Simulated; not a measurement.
By hand: formation energy of V_Ru in Ru (hcp, P6₃/mmc)

Consider the formation energy of V_Ru in Ru (hcp, P6₃/mmc). Reaction: 53 Ru (hcp) → cell A.

A: a supercell of 54 sites of Ru (hcp, P6₃/mmc) with one empty Ru site amid 12 Ru; spin state with PBE: run without spin.

Method: PAW, neutral cells at 0 K with nuclei at rest, on structures from PBE. The program runs with its PAW set soft_1. Other levels take these structures. The lattices are those relaxed with PBE, so at other levels the solids can be strained, which adds to the spread. Larger cells are relaxed from a start prepared with the learned potential CHGNet, on a coarser mesh till forces fall under 0.03 eV/Å, which some starts already meet. A dispersion term (D3(BJ), or D4 for r2SCAN) was computed beside these levels and is taken off wherever the name lacks it. Space groups of crystals are read within 0.01 Å. Mesh and cell size may move defect energies by 0.1 eV or more. Cell A has symmetry P-6m2 within 0.02 Å and got no random move, so less symmetric positions, which may lie lower, weren't tried.

Total energies of the cells in eV, at zero smearing width. They compare only within one column; the weights balance every element.

```json
[
 {"cell": "A: Ru:V_Ru", "atoms": "53", "weight": "+1", "r2SCAN": "-312206.21693", "PBE+D3(BJ)": "-311602.18449"},
 {"cell": "Ru (hcp)", "atoms": "54", "weight": "−53/54", "r2SCAN": "-318099.93427", "PBE+D3(BJ)": "-317484.91762"}
]
```

r2SCAN: (-312206.21693) − 53/54 × (-318099.93427) = 2.978 eV.

PBE+D3(BJ): (-311602.18449) − 53/54 × (-317484.91762) = 3.383 eV.

What follows from the r2SCAN value: With the reservoirs of the reaction as written, and without entropy terms or charged states, the share of sites that hold the defect in equilibrium is exp(−2.98 eV/k_BT) = 9.6×10^-16 at 1000 K.
